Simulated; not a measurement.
# CsCl-type LiCl (model structure): formation enthalpy by level of theory

No measured value is used here.

```json
[
 {"level (code)": "LDA", "value (eV/atom)": "-1.753"},
 {"level (code)": "PBE", "value (eV/atom)": "-1.569"},
 {"level (code)": "PBE-D4", "value (eV/atom)": "-1.666"},
 {"level (code)": "r²SCAN", "value (eV/atom)": "-1.766"},
 {"level (code)": "HSE06", "value (eV/atom)": "___"}
]
```

### Question
Fill in the missing entries.

### Answer

- HSE06, value (eV/atom): -1.645

The values are static-lattice energies relative to bcc Li and Cl₂ gas. HSE06: the Li reference is a metal, where hybrids are sensitive to the k mesh and can open a false gap. LiCl is taken at each level's own relaxed cell. The program's density-functional and Hartree–Fock values are scalar-relativistic unless marked +SOC, with PAW data made under PBE.

A model structure was made by putting elements into a prototype or built by hand; it is no filed structure, need not be a known phase, and can be a saddle point held by its symmetry.
